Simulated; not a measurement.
F on the (100) surface of silicon (p(2x2) alternately buckled dimers; a constructed slab, bottom: monofluoride dimers), one in a cell of 60 Å², started at the site 'hollow Si-Si-Si-Si over Si at depth 3.0 Å'

Method: r2SCAN, at the PBE geometry and the start's symmetry (plane waves to 500 eV, PAW).

Slab: 37 atoms, 11.1 Å thick at the start with caps and adatoms under the adsorbate (thin: gaps and levels are the slab's own); k 3x3x1, smearing 0.01 eV, dipole-corrected; single point; on the structure that PBE left under its start's symmetry; spin-polarised, ending with about 1.0 μB a cell; orders that need a larger cell were not tried, no spin-orbit, no U, no dispersion correction. The program's check for a lower electronic state was not made. At the end it is bonded to Si. In PBE it is, or lies within 0.03 eV of, the lowest of the starts that converged; the order may differ at this level.

```json
{
 "adsorption energy against ½ F2(g) at the same level": "-4.74 eV",
 "change_of_the_step_from_the_bottom_to_the_top_vacuum_level_against_the_clean_slab": "0.30 eV",
 "height of the binding atom over the mean of the host atoms within 0.3 Å of the top one": "1.426 Å",
 "magnetic_moment_of_the_cell": "1.00 μB",
 "nearest_host_atoms_of_the_binding_atom": "Si at 1.63 Å, Si at 3.34 Å, Si at 3.34 Å",
 "note": "in the relaxation the adsorbate left its starting site by 2.3 Å"
}
```

A negative adsorption energy means that the adsorbate is more stable on the surface than in its reference.
